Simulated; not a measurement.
```yaml
crystal:
  lattice:
    - [3.93706, -0.04666, -0.01018]
    - [-2.00894, 3.35244, -0.03349]
    - [-0.01592, -0.06967, 5.84234]
  atoms:
    - { symbol: Sn, position: [0.00000, 0.00000, 0.00000] }
    - { symbol: Se, position: [0.33844, 0.67540, 0.26960] }
    - { symbol: Se, position: [0.66156, 0.32460, 0.73040] }
```

No spin polarisation.

All numbers come from PBE-D3(BJ) (plane waves to 420 eV, PAW, spin-orbit coupling left out). Γ-centred 10×10×6 mesh, Fermi–Dirac width 0.05 eV.

Task: Predict the pressure and space group.

Result: 
* **Pressure (mean of the normal stresses, compression positive)**: -0.55 GPa
* **Space group**: P-1 (No. 2)

The cells carry an imposed strain or load. Stability against distortions was not tested. The cell was made from SnSe₂ in the CdI2 type structure (space group P-3m1, No. 164; layered, stacked along the Cartesian z axis) by this change: strain tensor (xx, yy, zz, yz, xz, xy) = (+2.52, +0.10, −2.72, −1.16, −0.27, −1.22) %.

The program is an electronic-structure code.
